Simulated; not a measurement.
What Cu → Zn does to Cu3N

Base system: Cu$_{3}$N (space group Pm-3m, No. 221; a = 3.765 Å).

One thing is altered: every Cu is replaced by Zn, then cell and atoms are relaxed.

Level of theory: PBEsol (PAW, spin-orbit coupling left out). Settings: 12×12×12 k-points, 0.05 eV Fermi–Dirac smearing.

```tsv
quantity	base	changed	shift
volume per atom	13.34 Å³	16.82 Å³	+3.48 Å³
lattice parameter a	3.765 Å	4.067 Å	+0.302 Å
space group	Pm-3m (No. 221)	Pm-3m (No. 221)	–
shortest interatomic distance	1.882 Å	2.033 Å	+0.151 Å
band gap	zero	zero	–
```

No phonon test of stability was made. As relaxed here, Zn3N is a hypothetical phase, not in the database extracts checked. The final runs are not spin-polarised. An odd electron count without spin: Zn3N. These runs alone do not rule out a magnetic state of Zn3N. Gaps under 0.05 eV, about the width of the smearing, are given as zero. For Cu3N the run leaves a tiny indirect gap of 0.02 eV, whereas Zn3N is a metal here. Real Cu3N is a semiconductor: PBEsol, like other semilocal functionals, makes its gap far too small.
